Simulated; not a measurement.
Li_Al in metastable zinc-blende AlN: one set of geometries, relaxed with PBE, evaluated (PAW, plane waves to 420 eV, 500 eV under r2SCAN) with PBE, r2SCAN.

Cell and caveats: 64-site cell; 2×2×2 shifted k-points; start: the Al site; charged states image-corrected; corrections pass 1 eV, so highly charged states may be off by several tenths; flagged in the runs: a doubtful potential alignment.

```
quantity                                       PBE  r2SCAN
--------------------------------------------  ----  ------
host gap (eV)                                 3.31    3.92
ε(−1/−2) above the VBM (eV)                   1.33    1.46
largest moment on one atom at charge −1 (μB)  0.25    0.30
```

PBE narrows the gap by 0.61 eV against r2SCAN, the highest level run, and puts the one level compared, ε(−1/−2), 0.13 eV closer to the valence-band maximum.

The program is a first-principles code.
